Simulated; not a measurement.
Starting geometry of a relaxation of a model of hydrogenated amorphous carbon (C$_{120}$H$_{32}$), as a relaxation without the moments of this run left it. It is a model cell: composition and starting density were chosen by hand, and all elements were melted together.

```yaml
crystal:
  lattice:
    - [11.41158, 0.02560, 0.11889]
    - [0.02560, 11.51580, -0.01068]
    - [0.11889, -0.01068, 11.58147]
  atoms:
    - { symbol: C, position: [0.94310, 0.02794, 0.61571] }
    - { symbol: C, position: [0.66114, 0.73515, 0.14378] }
    - { symbol: C, position: [0.13786, 0.25657, 0.83439] }
    - { symbol: C, position: [0.65890, 0.33602, 0.13285] }
    - { symbol: C, position: [0.74629, 0.29642, 0.51428] }
    - { symbol: C, position: [0.84625, 0.60673, 0.73147] }
    - { symbol: C, position: [0.29417, 0.83129, 0.98346] }
    - { symbol: C, position: [0.52600, 0.90846, 0.37382] }
    - { symbol: C, position: [0.10056, 0.57678, 0.20062] }
    - { symbol: C, position: [0.69074, 0.17093, 0.26202] }
    - { symbol: C, position: [0.75433, 0.17070, 0.86605] }
    - { symbol: C, position: [0.20335, 0.35075, 0.77751] }
    - { symbol: C, position: [0.46767, 0.40946, 0.33415] }
    - { symbol: C, position: [0.17447, 0.51582, 0.92140] }
    - { symbol: C, position: [0.55715, 0.52610, 0.53710] }
    - { symbol: C, position: [0.36770, 0.41758, 0.40359] }
    - { symbol: C, position: [0.78943, 0.29690, 0.62651] }
    - { symbol: C, position: [0.81546, 0.87261, 0.21307] }
    - { symbol: C, position: [0.06660, 0.89587, 0.19547] }
    - { symbol: C, position: [0.11381, 0.03100, 0.47926] }
    - { symbol: C, position: [0.18947, 0.75677, 0.40544] }
    - { symbol: C, position: [0.31550, 0.39676, 0.02436] }
    - { symbol: C, position: [0.34989, 0.47506, 0.51480] }
    - { symbol: C, position: [0.64927, 0.46254, 0.11759] }
    - { symbol: C, position: [0.90568, 0.79576, 0.27100] }
    - { symbol: C, position: [0.73844, 0.81249, 0.14834] }
    - { symbol: C, position: [0.64855, 0.55806, 0.61362] }
    - { symbol: C, position: [0.37565, 0.85028, 0.06377] }
    - { symbol: C, position: [0.23698, 0.03757, 0.47381] }
    - { symbol: C, position: [0.78795, 0.98991, 0.25238] }
    - { symbol: C, position: [0.69064, 0.18964, 0.48609] }
    - { symbol: C, position: [0.55487, 0.49983, 0.32123] }
    - { symbol: C, position: [0.20513, 0.46356, 0.02368] }
    - { symbol: C, position: [0.74156, 0.60894, 0.55117] }
    - { symbol: C, position: [0.27840, 0.82699, 0.40188] }
    - { symbol: C, position: [0.56157, 0.44340, 0.76456] }
    - { symbol: C, position: [0.22704, 0.20244, 0.61696] }
    - { symbol: C, position: [0.31770, 0.64843, 0.72251] }
    - { symbol: C, position: [0.74515, 0.08427, 0.18437] }
    - { symbol: C, position: [0.41590, 0.26162, 0.17632] }
    - { symbol: C, position: [0.14072, 0.92107, 0.10117] }
    - { symbol: C, position: [0.17142, 0.11472, 0.00450] }
    - { symbol: C, position: [0.88376, 0.38761, 0.35909] }
    - { symbol: C, position: [0.85615, 0.20875, 0.81291] }
    - { symbol: C, position: [0.59161, 0.55466, 0.42057] }
    - { symbol: C, position: [0.66776, 0.76109, 0.42657] }
    - { symbol: C, position: [0.74626, 0.58073, 0.93049] }
    - { symbol: C, position: [0.87098, 0.59074, 0.97966] }
    - { symbol: C, position: [0.06717, 0.19022, 0.75395] }
    - { symbol: C, position: [0.06266, 0.64829, 0.73309] }
    - { symbol: C, position: [0.73406, 0.17524, 0.99255] }
    - { symbol: C, position: [0.26326, 0.71888, 0.80130] }
    - { symbol: C, position: [0.60219, 0.53651, 0.20491] }
    - { symbol: C, position: [0.18831, 0.03901, 0.09116] }
    - { symbol: C, position: [0.74568, 0.56896, 0.79698] }
    - { symbol: C, position: [0.42472, 0.00414, 0.80743] }
    - { symbol: C, position: [0.07756, 0.30175, 0.28402] }
    - { symbol: C, position: [0.16977, 0.82714, 0.02509] }
    - { symbol: C, position: [0.91465, 0.04467, 0.73129] }
    - { symbol: C, position: [0.11683, 0.71496, 0.03586] }
    - { symbol: C, position: [0.45649, 0.47325, 0.58139] }
    - { symbol: C, position: [0.36366, 0.33363, 0.10629] }
    - { symbol: C, position: [0.14404, 0.68294, 0.81940] }
    - { symbol: C, position: [0.29468, 0.11434, 0.55460] }
    - { symbol: C, position: [0.11684, 0.56370, 0.32467] }
    - { symbol: C, position: [0.09987, 0.63381, 0.93274] }
    - { symbol: C, position: [0.64763, 0.53166, 0.73344] }
    - { symbol: C, position: [0.07317, 0.68550, 0.14931] }
    - { symbol: C, position: [0.12087, 0.35881, 0.18063] }
    - { symbol: C, position: [0.16094, 0.63161, 0.41028] }
    - { symbol: C, position: [0.56256, 0.24027, 0.80865] }
    - { symbol: C, position: [0.59558, 0.35663, 0.84407] }
    - { symbol: C, position: [0.30993, 0.94654, 0.41338] }
    - { symbol: C, position: [0.49673, 0.29385, 0.27603] }
    - { symbol: C, position: [0.33387, 0.80967, 0.86166] }
    - { symbol: C, position: [0.06909, 0.63922, 0.60868] }
    - { symbol: C, position: [0.10914, 0.16374, 0.64321] }
    - { symbol: C, position: [0.69730, 0.63091, 0.42906] }
    - { symbol: C, position: [0.62331, 0.27083, 0.22969] }
    - { symbol: C, position: [0.42304, 0.97855, 0.38193] }
    - { symbol: C, position: [0.34115, 0.92151, 0.79458] }
    - { symbol: C, position: [0.96068, 0.14059, 0.79305] }
    - { symbol: C, position: [0.86373, 0.94662, 0.55989] }
    - { symbol: C, position: [0.66789, 0.37486, 0.93980] }
    - { symbol: C, position: [0.96593, 0.61422, 0.91123] }
    - { symbol: C, position: [0.76024, 0.08449, 0.06518] }
    - { symbol: C, position: [0.13546, 0.46966, 0.13699] }
    - { symbol: C, position: [0.16050, 0.59238, 0.53445] }
    - { symbol: C, position: [0.42556, 0.09819, 0.72520] }
    - { symbol: C, position: [0.02095, 0.78409, 0.21163] }
    - { symbol: C, position: [0.68997, 0.28473, 0.02520] }
    - { symbol: C, position: [0.95793, 0.66997, 0.55520] }
    - { symbol: C, position: [0.98484, 0.31117, 0.35976] }
    - { symbol: C, position: [0.79909, 0.94378, 0.46207] }
    - { symbol: C, position: [0.76776, 0.82358, 0.42664] }
    - { symbol: C, position: [0.77613, 0.02478, 0.37014] }
    - { symbol: C, position: [0.39805, 0.31220, 0.70210] }
    - { symbol: C, position: [0.79430, 0.37093, 0.43290] }
    - { symbol: C, position: [0.15679, 0.19617, 0.93326] }
    - { symbol: C, position: [0.38748, 0.06476, 0.61574] }
    - { symbol: C, position: [0.87803, 0.77099, 0.38186] }
    - { symbol: C, position: [0.21448, 0.46939, 0.80368] }
    - { symbol: C, position: [0.05385, 0.97577, 0.29084] }
    - { symbol: C, position: [0.55027, 0.80714, 0.43059] }
    - { symbol: C, position: [0.06312, 0.94305, 0.40309] }
    - { symbol: C, position: [0.45649, 0.21804, 0.74791] }
    - { symbol: C, position: [0.68187, 0.48399, 0.99672] }
    - { symbol: C, position: [0.46492, 0.41884, 0.69142] }
    - { symbol: C, position: [0.27189, 0.29569, 0.68002] }
    - { symbol: C, position: [0.71302, 0.13205, 0.37745] }
    - { symbol: C, position: [0.95337, 0.62539, 0.78875] }
    - { symbol: C, position: [0.64959, 0.15886, 0.80329] }
    - { symbol: C, position: [0.84785, 0.62836, 0.60714] }
    - { symbol: C, position: [0.85064, 0.30350, 0.71946] }
    - { symbol: C, position: [0.04984, 0.08119, 0.57276] }
    - { symbol: C, position: [0.26457, 0.53814, 0.70715] }
    - { symbol: C, position: [0.06870, 0.82504, 0.45725] }
    - { symbol: C, position: [0.58205, 0.65824, 0.18536] }
    - { symbol: C, position: [0.25239, 0.51962, 0.57802] }
    - { symbol: C, position: [0.96770, 0.74594, 0.46233] }
    - { symbol: H, position: [0.59859, 0.94735, 0.32594] }
    - { symbol: H, position: [0.49826, 0.69330, 0.21787] }
    - { symbol: H, position: [0.41295, 0.97721, 0.58964] }
    - { symbol: H, position: [0.76245, 0.61226, 0.36083] }
    - { symbol: H, position: [0.87681, 0.58365, 0.07311] }
    - { symbol: H, position: [0.48356, 0.00202, 0.88052] }
    - { symbol: H, position: [0.48057, 0.75980, 0.47595] }
    - { symbol: H, position: [0.10111, 0.47610, 0.35592] }
    - { symbol: H, position: [0.40452, 0.16804, 0.16284] }
    - { symbol: H, position: [0.43918, 0.07154, 0.37255] }
    - { symbol: H, position: [0.85111, 0.86911, 0.61315] }
    - { symbol: H, position: [0.70334, 0.66516, 0.95022] }
    - { symbol: H, position: [0.13202, 0.22524, 0.30130] }
    - { symbol: H, position: [0.98193, 0.24650, 0.42854] }
    - { symbol: H, position: [0.15933, 0.29306, 0.12351] }
    - { symbol: H, position: [0.91056, 0.37528, 0.73883] }
    - { symbol: H, position: [0.23197, 0.07267, 0.16769] }
    - { symbol: H, position: [0.39745, 0.67116, 0.67350] }
    - { symbol: H, position: [0.09716, 0.83620, 0.54664] }
    - { symbol: H, position: [0.36972, 0.40757, 0.94591] }
    - { symbol: H, position: [0.06191, 0.06814, 0.27240] }
    - { symbol: H, position: [0.87977, 0.45546, 0.29307] }
    - { symbol: H, position: [0.27323, 0.93522, 0.73111] }
    - { symbol: H, position: [0.35233, 0.86409, 0.15441] }
    - { symbol: H, position: [0.30017, 0.35256, 0.38651] }
    - { symbol: H, position: [0.66048, 0.13750, 0.55931] }
    - { symbol: H, position: [0.48169, 0.22911, 0.34424] }
    - { symbol: H, position: [0.64141, 0.08502, 0.74420] }
    - { symbol: H, position: [0.42357, 0.77494, 0.86569] }
    - { symbol: H, position: [0.80032, 0.00714, 0.02644] }
    - { symbol: H, position: [0.83668, 0.00247, 0.76646] }
    - { symbol: H, position: [0.46874, 0.85011, 0.04058] }
```

Computed with PBE-D3(BJ), scalar-relativistic without spin-orbit coupling (plane waves to 420 eV, PAW). Sampling: one k-point at (1/4, 1/4, 1/4); Fermi-Dirac width 0.01 eV; collinear spin, started from moments on atoms (at the end a net moment of 0.0 μB, with unpaired spins of both signs, a broken-symmetry state; no other order was tried). One k-point is coarse where levels lie close to the Fermi energy, as here: forces can move by some tenths of an eV/Å on a denser mesh. The cell may change its volume and shape.

Bonds are counted up to C-C 1.74 Å, C-H 1.30 Å, H-H 0.90 Å.

Problem. What does the relaxation do?

Solution. The energy falls by 1 meV/atom in 10 steps, and the largest force component goes from 0.77 to 0.022 eV/Å. The calculation finished and met its thresholds. The volume changes by +0.1 %, to 1523.6 Å³ (the energy change holds a step of up to some meV/atom where a fresh plane-wave basis is taken at the new cell). Stress components of up to 0.0 GPa stay. Mean coordination at one set of cut-offs (metal atoms count anions alone where O, N, F or Cl are present): C 2.98 to 2.98, H 1.00 to 1.00.

Problem. Which 6 atoms move most, and how (Å, apart from the cell's own change and a common shift)?

Solution. 
```json
[
 {"atom": "C21", "dx": "-0.07", "dy": "0.04", "dz": "0.02"},
 {"atom": "H137", "dx": "0.07", "dy": "-0.02", "dz": "-0.02"},
 {"atom": "H145", "dx": "0.03", "dy": "-0.04", "dz": "0.05"},
 {"atom": "H136", "dx": "0.04", "dy": "-0.01", "dz": "-0.05"},
 {"atom": "H130", "dx": "0.02", "dy": "-0.02", "dz": "0.06"},
 {"atom": "H127", "dx": "0.02", "dy": "0.00", "dz": "0.06"}
]
```
